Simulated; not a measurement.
The parent structure is Pt in the fcc (Cu type) structure (space group Fm-3m, No. 225).

```cif
data_Pt
_chemical_formula_sum 'Pt1'
_space_group_name_H-M_alt 'P 1'
_space_group_IT_number 1
_cell_length_a 2.78619
_cell_length_b 2.78619
_cell_length_c 2.78619
_cell_angle_alpha 60.000
_cell_angle_beta 60.000
_cell_angle_gamma 60.000
loop_
_space_group_symop_operation_xyz
  'x, y, z'
loop_
_atom_site_label
_atom_site_type_symbol
_atom_site_fract_x
_atom_site_fract_y
_atom_site_fract_z
_atom_site_occupancy
Pt1 Pt 0.00000 0.00000 0.00000 1
```

The other end (x = 1) is Ir in the fcc (Cu type) structure (space group Fm-3m, No. 225): 14.20 Å³/atom, gap zero.

Method: r2SCAN, PAW, cutoff 500 eV, spin-orbit coupling left out.

Base values:

* **Volume per atom**: 15.29 Å³

It is then changed as follows: Ir replaces 25.0 % of the Pt, ordered in a cell of 4 atoms (starting symmetry Pm-3m) and fully relaxed.

Tabulated Pauling electronegativity and covalent radius: Pt 2.28, 1.36 Å; Ir 2.20, 1.41 Å.

Starting cell:

```yaml
crystal:
  lattice:
    - [-3.91674, 0.00000, 0.00000]
    - [0.00000, -3.91674, 0.00000]
    - [0.00000, 0.00000, 3.91674]
  atoms:
    - { symbol: Pt, position: [0.00000, 0.00000, 0.00000] }
    - { symbol: Ir, position: [0.50000, 0.00000, 0.50000] }
    - { symbol: Pt, position: [0.00000, 0.50000, 0.50000] }
    - { symbol: Pt, position: [0.50000, 0.50000, 0.00000] }
```

### Question
What happens to the mixing energy and volume per atom?

### Answer
The mixing energy comes out as +0.09 eV/atom (to 0.01 eV only: unlike meshes or grids); the volume per atom drops by 0.28 Å³, from 15.29 Å³ to 15.01 Å³.

These are small ordered cells, not random alloys; other orderings at the same x differ. No phonon test of stability was made. The final runs are not spin-polarised. An odd electron count without spin: IrPt3.
